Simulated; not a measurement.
ZrB2: stress against strain

ZrB2 (AlB2 type, P6/mmm, 10.284 Å³/atom and stress up to 0.01 GPa in the relaxed cell, c along z) under a strain ε along a direction in the basal plane (axis x), the other axes held. PBE in a plane-wave DFT program (PAW, default set), 420 eV, 21×21×16 Γ-centred mesh, Fermi-Dirac smearing 0.10 eV; ions are relaxed, or left where forces stay under 0.02 eV/Å, within the symmetry of each cell. Stress is positive for a compressed cell.

Here s stands for strain and y for stress xx.

| strain (%) | stress xx (GPa) |
|---|---|
| -3.00 | ? |
| -1.50 | 8.86 |
| -1.00 | 5.81 |
| -0.50 | 2.86 |
| 0.00 | 0.00 |
| 0.50 | -2.77 |
| 1.00 | -5.45 |
| 1.50 | -8.05 |

Fit y against s with a straight line, and predict the withheld value at s = -3.00.

Means: s 0, y 0.180. About the means, the sum of products is -39.440 and the sum of squares of s is 7.0000; the slope is their ratio. Least squares gives y = 0.180 - 5.6343·s. Residuals (row less fit): 0.229, -0.004, -0.137, -0.180, -0.133, 0.004, 0.221; standard error 0.184 (degrees of freedom: 5). The slope gives the elastic constant C11 = about 560 GPa. At the withheld row, y = 0.180 - 5.6343 × (-3.0) = 17.083 GPa. The calculation gives 18.56 GPa, 1.477 GPa above the prediction (5.6 % of the range of y in the table). The row lies outside the fitted rows, so this is an extrapolation. From the scatter of the fitted rows alone, a prediction at this place has a standard error of 0.287 GPa, so the miss is 5.1 times that.

A polynomial of degree 2 through the 12 other runs of the series gives 18.53 there, so most of the miss is curvature that the fit leaves out. In a metal these values are sensitive to mesh and smearing; energies are taken to zero smearing, stresses follow the free energy. The runs aren't spin-polarised. Rows are the converged runs of the series near zero and its far end; series whose fitted rows scatter by over a few per cent of the range, as at a crossing or softening among them, aren't shown in this form, nor equations of state whose B0' disagrees with the runs' pressures. Most that stay on the fit to the last digits aren't either.
